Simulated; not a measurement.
## Response to strain in PbSe

Base system: PbSe in the rock salt structure (space group Fm-3m, No. 225; a = 6.1016 Å).

Strains are applied to the cell and any free atomic positions relax.

Level of theory: PBEsol (plane waves to 420 eV, PAW, scalar-relativistic without spin-orbit coupling).

Notes on the quantities. energy relative to the base: free energy F.

```csv
case,width of the top valence band,shortest interatomic distance,band gap,energy relative to the base,pressure
base,3.32 eV,3.051 Å,0.17 eV,0 meV/atom,0.0 GPa
isotropic strain −1.50 %,–,3.005 Å,zero,+10 meV/atom,2.7 GPa
isotropic strain −1.00 %,3.54 eV,3.020 Å,0.06 eV,+4.4 meV/atom,17.2 kbar
isotropic strain −0.50 %,3.43 eV,3.036 Å,0.11 eV,+1.1 meV/atom,8.3 kbar
isotropic strain +0.50 %,3.21 eV,3.066 Å,0.22 eV,+1.0 meV/atom,-7.7 kbar
isotropic strain +1.00 %,3.11 eV,3.081 Å,0.27 eV,+4.1 meV/atom,-14.9 kbar
isotropic strain +1.50 %,3.01 eV,3.097 Å,0.31 eV,+9.1 meV/atom,-21.6 kbar
isotropic strain +2.00 %,2.91 eV,3.112 Å,0.36 eV,+16 meV/atom,-27.9 kbar
isotropic strain +2.50 %,2.81 eV,3.127 Å,0.40 eV,+25 meV/atom,-33.6 kbar
isotropic strain +3.00 %,2.72 eV,3.142 Å,0.44 eV,+35 meV/atom,-39.0 kbar
```

Spin-orbit coupling, missing from the scalar runs, can matter with Pb. No phonon test of stability was made. All final runs are without spin polarisation. The zero or small gap of PbSe can change with the level of theory.

The program is a code for electronic structure.
